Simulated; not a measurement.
A geometry from early in the relaxation of NH2 on the 1x1 (111) surface of fcc Ir, one in a 2x2 cell, started at the site 'hollow Ir-Ir-Ir over Ir at depth 2.2 Å'.

```xyz
19
Lattice="5.4744 0.0000 0.0000 -2.7372 4.7410 0.0000 0.0000 0.0000 26.0000" Properties=species:S:1:pos:R:3 pbc="T T T"
Ir     0.0000     1.5803     9.7031
Ir    -1.3686     3.9508     9.7031
Ir     2.7372     1.5803     9.7031
Ir     1.3686     3.9508     9.7031
Ir     1.3686     0.7902    11.8962
Ir     0.0000     3.1606    11.8962
Ir     4.1058     0.7902    11.8962
Ir     2.7372     3.1606    11.8962
Ir    -0.0077    -0.0114    14.1043
Ir    -1.3686     2.3344    14.1314
Ir     2.7449    -0.0114    14.1043
Ir     1.3686     2.3655    14.0586
Ir     0.0126     1.5599    16.3171
Ir    -1.3686     3.9277    16.2658
Ir     2.7246     1.5599    16.3171
Ir     1.3686     3.9461    16.3736
N      1.3686     2.6352    17.9757
H      2.1989     2.5903    18.5821
H      0.5383     2.5903    18.5821
```

Model: 19-atom slab, 6.6 Å thick at the start under the adsorbate (thin: gaps and levels are the slab's own), 6x6x1 mesh, Fermi-Dirac 0.1 eV, dipole correction, one frame; start symmetry kept, larger cells not searched; no spin, no spin-orbit, no U, no dispersion correction.

Q: Which of the free atoms feel forces over three tenths of the largest with PBE, and what are they? Held atoms (counted from 1): 1, 2, 3, 4, 5, 6, 7, 8.

A: 

| atom | Fx (eV/Å) | Fy | Fz |
|---|---|---|---|
| N17 | 0.00 | 0.51 | 0.64 |
| Ir12 | 0.00 | -0.02 | 0.42 |
| Ir13 | 0.00 | -0.15 | -0.34 |
| Ir15 | 0.00 | -0.15 | -0.34 |
| Ir16 | 0.00 | -0.31 | 0.06 |
